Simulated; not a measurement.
Start of a relaxation of a (10,0) carbon nanotube:

```
CELL_PARAMETERS angstrom
     19.00000     0.00000     0.00000
      0.00000    19.00000     0.00000
      0.00000     0.00000     4.27124
ATOMIC_POSITIONS crystal
  C  0.70657 0.50000 0.66667
  C  0.69646 0.56383 0.83333
  C  0.70657 0.50000 0.33333
  C  0.66712 0.62142 0.66667
  C  0.62142 0.66712 0.83333
  C  0.69646 0.56383 0.16667
  C  0.66712 0.62142 0.33333
  C  0.56383 0.69646 0.66667
  C  0.50000 0.70657 0.83333
  C  0.62142 0.66712 0.16667
  C  0.56383 0.69646 0.33333
  C  0.43617 0.69646 0.66667
  C  0.37858 0.66712 0.83333
  C  0.50000 0.70657 0.16667
  C  0.43617 0.69646 0.33333
  C  0.33288 0.62142 0.66667
  C  0.30354 0.56383 0.83333
  C  0.37858 0.66712 0.16667
  C  0.33288 0.62142 0.33333
  C  0.29343 0.50000 0.66667
  C  0.30354 0.43617 0.83333
  C  0.30354 0.56383 0.16667
  C  0.29343 0.50000 0.33333
  C  0.33288 0.37858 0.66667
  C  0.37858 0.33288 0.83333
  C  0.30354 0.43617 0.16667
  C  0.33288 0.37858 0.33333
  C  0.43617 0.30354 0.66667
  C  0.50000 0.29343 0.83333
  C  0.37858 0.33288 0.16667
  C  0.43617 0.30354 0.33333
  C  0.56383 0.30354 0.66667
  C  0.62142 0.33288 0.83333
  C  0.50000 0.29343 0.16667
  C  0.56383 0.30354 0.33333
  C  0.66712 0.37858 0.66667
  C  0.69646 0.43617 0.83333
  C  0.62142 0.33288 0.16667
  C  0.66712 0.37858 0.33333
  C  0.69646 0.43617 0.16667
```

Computed with PBE (plane waves to 420 eV, PAW). Mesh 1×1×18. No spin polarisation. One-dimensional cell, images about 11 Å apart. An idealised model, rolled from the flat sheet. Fermi–Dirac width 0.05 eV. Atoms and the period are free.

Q: What does it relax into, and how much energy is released?

A: The free energy falls by 0.085 eV a period.

```
CELL_PARAMETERS angstrom
     19.00000     0.00000     0.00000
      0.00000    19.00000     0.00000
      0.00000     0.00000     4.27240
ATOMIC_POSITIONS crystal
  C  0.70826 0.50000 0.66642
  C  0.69807 0.56436 0.83358
  C  0.70826 0.50000 0.33358
  C  0.66849 0.62241 0.66642
  C  0.62241 0.66849 0.83358
  C  0.69807 0.56436 0.16642
  C  0.66849 0.62241 0.33358
  C  0.56436 0.69807 0.66642
  C  0.50000 0.70826 0.83358
  C  0.62241 0.66849 0.16642
  C  0.56436 0.69807 0.33358
  C  0.43564 0.69807 0.66642
  C  0.37759 0.66849 0.83358
  C  0.50000 0.70826 0.16642
  C  0.43564 0.69807 0.33358
  C  0.33151 0.62241 0.66642
  C  0.30193 0.56436 0.83358
  C  0.37759 0.66849 0.16642
  C  0.33151 0.62241 0.33358
  C  0.29174 0.50000 0.66642
  C  0.30193 0.43564 0.83358
  C  0.30193 0.56436 0.16642
  C  0.29174 0.50000 0.33358
  C  0.33151 0.37759 0.66642
  C  0.37759 0.33151 0.83358
  C  0.30193 0.43564 0.16642
  C  0.33151 0.37759 0.33358
  C  0.43564 0.30193 0.66642
  C  0.50000 0.29174 0.83358
  C  0.37759 0.33151 0.16642
  C  0.43564 0.30193 0.33358
  C  0.56436 0.30193 0.66642
  C  0.62241 0.33151 0.83358
  C  0.50000 0.29174 0.16642
  C  0.56436 0.30193 0.33358
  C  0.66849 0.37759 0.66642
  C  0.69807 0.43564 0.83358
  C  0.62241 0.33151 0.16642
  C  0.66849 0.37759 0.33358
  C  0.69807 0.43564 0.16642
```
